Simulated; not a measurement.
Subject: the formation energy of MgTe (wurtzite, P6₃mc) from the elements. Reaction: Te (P3₁21) + Mg (hcp) → MgTe (wurtzite). The sign is products less reactants. The value is per atom of the solid.

MgTe (wurtzite, P6₃mc), 4 atoms in the cell, k-point mesh 12×12×6 on the run's own vectors.
```xyz
4
Lattice="4.5408 0.0000 0.0000 -2.2704 3.9325 0.0000 0.0000 0.0000 7.3876" Properties=species:S:1:pos:R:3 pbc="T T T"
Mg     0.0000     2.6217     7.3637
Mg     2.2704     1.3108     3.6699
Te     0.0000     2.6217     2.7573
Te     2.2704     1.3108     6.4511
```

Te (P3₁21), 3 atoms in the cell, k-point mesh 12×12×6 on the run's own vectors. Conventional cell: a = 4.3171 Å, b = 4.3171 Å, c = 5.9673 Å, α = 90.00°, β = 90.00°, γ = 120.00°.

Mg (hcp, P6₃/mmc), 2 atoms in the cell, k-point mesh 24×24×12 on the run's own vectors. Conventional cell: a = 3.137 Å, b = 3.137 Å, c = 5.101 Å, α = 90.00°, β = 90.00°, γ = 120.00°.

All numbers come from an electronic-structure code, plane waves with PAW, its PAW set soft_1, cutoff 420 eV. The structures are at rest with PBE+D3(BJ); other levels are single points on them. HSE06 runs on coarser k-point meshes, mended by the PBE difference between the two meshes. Some cells are metallic or hold partly filled levels, where a hybrid on a coarse mesh is less sure. Neutral cells; Fermi-Dirac smearing of at most 0.10 eV in the solids, energies taken to zero width. The lattices are those relaxed with PBE+D3(BJ), so at other levels the solids can be strained, which adds to the spread. A dispersion term (D3(BJ), or D4 for r2SCAN) was computed beside these levels and is taken off wherever the name lacks it. Space groups of crystals are read within 0.01 Å. Nuclei at rest; no vibrational terms. The runs are scalar-relativistic, without spin-orbit coupling.

Problem. Estimate the value that PBE+D3(BJ) returns for this input.

Solution. -0.81 eV/atom, for Te (P3₁21) + Mg (hcp) → MgTe (wurtzite).

Problem. What do the other levels give, and how wide is the spread?

Solution. 
| Level | value (eV/atom) | less PBE+D3(BJ) |
|---|---|---|
| HSE06 | -1.07 | -0.26 |
| HSE06+D3(BJ) | -0.98 | -0.17 |

The levels shown span 0.26 eV/atom, from HSE06 (-1.07) to PBE+D3(BJ) (-0.81).
